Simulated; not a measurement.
The slab is Si(100) 2x1 dimer surface, one row of 4 dimers, 5 layers, bottom layer H-capped and fixed, every top atom capped by H; cell 7.7 x 15.3 Å; two neighbouring H replaced by SH; about 5 Å thick over the host's atoms, 24 atoms held; the lower dihydride is canted and the layers over it are shifted sideways by a few tenths of an Å, alike in all states. Computed with PBE-D3(BJ) (plane waves to 420 eV, PAW). k mesh 2 x 1 x 1. The slab states were run without spin polarisation. Results hold for this slab, coverage and mesh. No zero-point or entropy terms are included. Each state was relaxed from one prepared geometry.

One TMG a cell is brought to Si(100)-2x1:H with two SH. Relaxed result near the molecule:

```
atom    x (Å)  y (Å)   z (Å)
------  -----  -----  ------
H(30)   1.134  4.437   9.008
H(31)   4.587  4.394   9.008
S(62)   4.678  8.573   9.674
H(63)   3.373  8.724  10.072
H(65)   8.756  7.238   9.954
Ga(a0)  5.076  6.528  11.416
C(a1)   3.210  5.828  11.400
H(a2)   2.521  6.533  11.884
H(a3)   2.856  5.627  10.380
H(a4)   3.157  4.877  11.951
C(a5)   6.549  5.499  10.548
H(a6)   6.677  5.801   9.500
H(a7)   7.499  5.671  11.074
H(a8)   6.347  4.419  10.558
C(a9)   5.586  7.844  12.817
H(a10)  6.487  8.405  12.533
H(a11)  4.782  8.559  13.035
H(a12)  5.810  7.302  13.748
```

Task: What is the adsorption energy against the free TMG and the slab before, and how much of it is dispersion?

Result: -0.63 eV (negative: bound); the D3 term gives -0.54 eV of it. Bonds to the surface: S(62)-Ga(a0) 2.72 Å.

Here TMG is trimethylgallium.
